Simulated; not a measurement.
Formation energy of the charge states of Li interstitial in metastable polar orthorhombic ZrO2 (start: void with 3O nearest; 96-site cell, 2×2×2 shifted sampling) against the Fermi level, O-rich (Δμ(Li) = -2.82 eV, bounded by Li2O2 (P6_3/mmc); only phases computed here count, gases as isolated molecules at 0 K). Level of theory: PBE, PAW (plane waves to 420 eV).

Charges with a result: +1, 0. Others weren't obtained, and one of them could lie lower, also by skipping a charge.

Set-up: 96-site cell; 2×2×2 shifted k-points; charged states image-corrected; not converged in cell size; flagged in the runs: a host whose relaxation on this sampling wasn't shown to rest.

```tsv
E_F − E_VBM (eV)	q = +1	q = 0
0.00	0.46	4.17
0.42	0.89	4.17
0.85	1.31	4.17
1.27	1.74	4.17
1.70	2.16	4.17
2.12	2.59	4.17
2.55	3.01	4.17
2.98	3.44	4.17
3.40	3.86	4.17
```

The lowest line doesn't change over this range, which stops short of the conduction band edge (PBE gap 3.85 eV). The two lines meet between the end of the range and that edge. So close to the edge, the neutral cell's extra electron may be spread over the host's conduction band rather than bound at the defect.
